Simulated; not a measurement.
## Response to strain in KMgF3

Take KMgF$_{3}$ in the cubic perovskite structure (space group Pm-3m, No. 221; a = 4.0541 Å) as the base. Axes: x, y, z lie along the cube axes.

Strains are applied to the cell and any free atomic positions relax; under biaxial strain the out-of-plane vector relaxes too.

Calculations: DFT with PBE, PAW potentials and a 420 eV plane-wave cutoff, no spin-orbit coupling.

```json
[
 {"biaxial strain, plane normal [111], relaxed out of plane (%)": "0", "band gap (eV)": "6.96"},
 {"biaxial strain, plane normal [111], relaxed out of plane (%)": "0.5", "band gap (eV)": "6.91"},
 {"biaxial strain, plane normal [111], relaxed out of plane (%)": "1", "band gap (eV)": "?"},
 {"biaxial strain, plane normal [111], relaxed out of plane (%)": "1.5", "band gap (eV)": "6.80"},
 {"biaxial strain, plane normal [111], relaxed out of plane (%)": "2", "band gap (eV)": "6.74"},
 {"biaxial strain, plane normal [111], relaxed out of plane (%)": "2.5", "band gap (eV)": "6.69"}
]
```

Problem. Fit E_g = E₀ + Dε (ε in %) to the rows shown and predict the withheld row.

Solution. Least squares on the printed values gives E₀ = 6.96 eV, D = -109 meV per % of strain (largest residual 0.00 eV); this predicts 6.85 eV, and the run gives 6.85 eV, in agreement.

No phonon test of stability was made.
